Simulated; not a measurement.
The reference is SnTe in the rock salt structure (space group Fm-3m, No. 225; a = 6.371 Å).

Levels (PAW, earlier PAW set): r2SCAN (500 eV, no SOC); HSE06 (420 eV, no spin-orbit coupling); HSE06+SOC (420 eV, spin-orbit coupling included).

One geometry, relaxed with r2SCAN, under each level:

```csv
level,band gap,lowest conduction level above the VBM at special points
r2SCAN,0.13 eV,L 0.13 eV; W 0.84 eV; X 2.45 eV; Γ 3.36 eV
HSE06,0.24 eV,L 0.24 eV; W 1.09 eV; X 2.53 eV; Γ 3.78 eV
HSE06+SOC,___,–
```

Problem. Give the withheld HSE06+SOC results.

Solution. 
- HSE06+SOC, band gap: 0.03 eV, at L (an upper bound)

Single points use the geometry relaxed with r2SCAN. HSE06 was sampled on its mesh, a few special points and the semilocal edge points, so its gap is an upper bound. Differences between runs with and without spin-orbit coupling are approximate. With Te present, leaving out spin-orbit coupling can change the band edges. Whether these cells are dynamically stable was not tested. The small gap of SnTe can change with the level of theory.
